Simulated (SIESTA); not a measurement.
SIESTA run on LaCuSeO (P1, 8 atoms in the cell): self-consistent single point.

Level of theory: SIESTA with GGA PBEsol, numerical atomic orbitals TZP, PseudoDojo PBEsol standard norm-conserving potentials (rewritten from UPF to PSML).

The change in words: atoms moved at random. Reference geometry:
```
LaCuSeO
1.0
    4.06951     0.00000     0.00000
    0.00000     4.06951     0.00000
    0.00000     0.00000     8.82454
La Cu Se O
2 2 2 2
Direct
  0.00000   0.50000   0.85998
  0.50000   0.00000   0.14002
  0.50000   0.50000   0.50000
  0.00000   0.00000   0.50000
  0.00000   0.50000   0.33079
  0.50000   0.00000   0.66921
  0.50000   0.50000   0.00000
  0.00000   0.00000   0.00000
```

Reference input (self-consistent single point, DFT, GGA PBEsol, numerical atomic orbitals TZP, PseudoDojo PBEsol standard norm-conserving potentials (rewritten from UPF to PSML)): XC.functional = GGA; XC.authors = PBEsol; potentials = PseudoDojo PBEsol standard; PAO.BasisSize = TZP; PAO.EnergyShift = 0.005 Ry; MeshCutoff = 300 Ry; kgrid.MonkhorstPack = 5 5 3; OccupationFunction = FD; ElectronicTemperature = 10 K; MaxSCFIterations = 150; SCF.Mixer.Method = Broyden; SCF.Mixer.Weight = 0.1. This run's input differs from it in these lines:

```diff
@@ -20,10 +20,10 @@
 %block AtomicCoordinatesAndAtomicSpecies
-     0.000000000    2.034755000    7.588927909  1
-     2.034755000    0.000000000    1.235612091  1
-     2.034755000    2.034755000    4.412270000  2
-     0.000000000    0.000000000    4.412270000  2
-     0.000000000    2.034755000    2.919069587  3
-     2.034755000    0.000000000    5.905470413  3
-     2.034755000    2.034755000    0.000000000  4
-     0.000000000    0.000000000    0.000000000  4
+    -0.003577099    1.994503477    7.601891158  1
+     2.062053273    0.031310810    1.241762795  1
+     2.065268186    2.009092670    4.461263846  2
+     0.017645395   -0.031534633    4.444611939  2
+    -0.027477332    2.038063512    2.928052968  3
+     1.979812545   -0.011064998    5.857517863  3
+     2.051899846    2.076386087   -0.050458720  4
+    -0.006600745    0.032263075   -0.011021850  4
 %endblock AtomicCoordinatesAndAtomicSpecies
```

Output, abridged:

```
        iscf     Eharris(eV)        E_KS(eV)     FreeEng(eV)     dDmax    Ef(eV) dHmax(eV)
   scf:    1   -15596.340339   -18355.731521   -18355.731615  3.000720 -0.775476195.486804
   scf:    2   -17993.872645   -19422.205787   -19422.205831  4.198718 -4.295671 67.971027
   scf:    3   -19766.468771   -19696.704594   -19696.704594  5.616655 -4.881633 23.017257
   scf:    4   -19708.742804   -19702.950550   -19702.950550  0.084526 -6.264814 19.176308
   scf:    5   -19717.359864   -19715.685792   -19715.685792  0.346177 -4.243670  3.873664
   [... 13 lines left out ...]
   scf:   19   -19716.384945   -19716.384945   -19716.384945  0.000070 -4.453046  0.001265
   scf:   20   -19716.384945   -19716.384945   -19716.384945  0.000038 -4.453177  0.000980
   scf:   21   -19716.384945   -19716.384945   -19716.384945  0.000023 -4.453262  0.000773
   scf:   22   -19716.384945   -19716.384945   -19716.384945  0.000010 -4.453306  0.000646
SCF Convergence by DM+H criterion
max |DM_out - DM_in|         :     0.0000096324
max |H_out - H_in|      (eV) :     0.0006455244
SCF cycle converged after 22 iterations

Using DM_out to compute the final energy and forces

siesta: E_KS(eV) =           -19716.3849

siesta: E_KS - E_eggbox =    -19716.3849

siesta: Atomic forces (eV/Ang):
     1    0.115647    0.609549   -0.989507
     2   -0.262459   -0.058509    0.313495
     3   -0.047493    0.027548   -0.173855
     4   -0.220519    0.064376   -0.193403
     5    0.129282   -0.011528   -0.366203
     6    0.289570   -0.022781    0.657947
     7   -0.230119   -0.185020    0.492534
     8    0.226690   -0.422850    0.259623
   Tot    0.000599    0.000784    0.000631
   Max    0.989507
   Res    0.350811    sqrt( Sum f_i^2 / 3N )
   Max    0.989507    constrained

   [... lines left out ...]
siesta: FreeEng =    -19716.384945
siesta: Cell volume =        146.142427 Ang**3
siesta:          10.13877034         31.03793153  kBar
   [... lines left out ...]

              0.004

mulliken: Qtot =      104.000

Mulliken Atomic Populations:
Atom #   charge [q] valence [e]  Species
     1     0.758717   10.241283  La
     2     0.797682   10.202318  La
     3     0.155828   18.844172  Cu
     4     0.155975   18.844025  Cu
     5    -0.309006   16.309006  Se
     6    -0.319036   16.319036  Se
     7    -0.620446    6.620446  O
     8    -0.619714    6.619714  O
 Total    -0.000000
```

The run converged in 22 iterations. Against the reference run the free energy goes up by 11.8 meV/atom, the pressure goes from 0.32 to 1.01 GPa, the largest force goes from 0.478 to 1.168 eV/Å and the gap on the mesh goes from 1.437 to 1.447 eV.

The starting cell comes from a database of computed structures (which also holds hypothetical and non-ambient phases and stackings), without a prior relaxation at this level. For this run, on top of that: atoms moved at random. Values carry the incompleteness of an atom-centred basis. Forces in this geometry exceed 1 eV/Å.

Cost on one core of a shared machine: roughly 2 min.
